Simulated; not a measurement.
**Cubic perovskite LaAlO₃ (cubic high-temperature phase): properties by level of theory**

Reference values: bulk modulus 215 ± 4 GPa (measured, room temperature, not corrected to a static lattice, cubic phase above 14 GPa, extrapolated to zero pressure; as tabulated in Guennou et al. (2011), arXiv:1105.1276).

| level (code) | lattice parameter a (Å) | bulk modulus B0 (GPa) | band gap (eV) |
|---|---|---|---|
| LDA | 3.738 | … | 3.41 |
| PBEsol | 3.772 | 208 | 3.39 |
| PBEsol+SOC | 3.772 | 208 | 3.38 |
| r²SCAN+SOC | … | 212 | 3.97 |
| HSE06 | 3.776 | 213 | 4.82 |

**Question.** What belongs in the gaps?

**Answer.** 
- LDA, bulk modulus B0 (GPa): 223
- r²SCAN+SOC, lattice parameter a (Å): 3.787

Computed values are for a static lattice. Levels without +SOC have no spin–orbit coupling; where heavier elements are present it shifts gaps, mostly down, and can invert bands.  Band gaps are at one fixed cubic cell, a = 3.81 Å, for all levels; lattice parameters and bulk moduli come from each level's own equation of state. Cutoffs and k meshes differ between the levels. The program's density-functional and Hartree–Fock values are scalar-relativistic unless marked +SOC, with PAW data made under PBE.

Caveats: the relaxation could not lower the start's symmetry, so the cell can be a saddle point above a distorted one (LDA, PBEsol, PBEsol+SOC, r²SCAN+SOC, HSE06). The program's density-functional and Hartree–Fock values are scalar-relativistic unless marked +SOC, with PAW data made under PBE.

The computed numbers hold no vibrational or temperature effects.
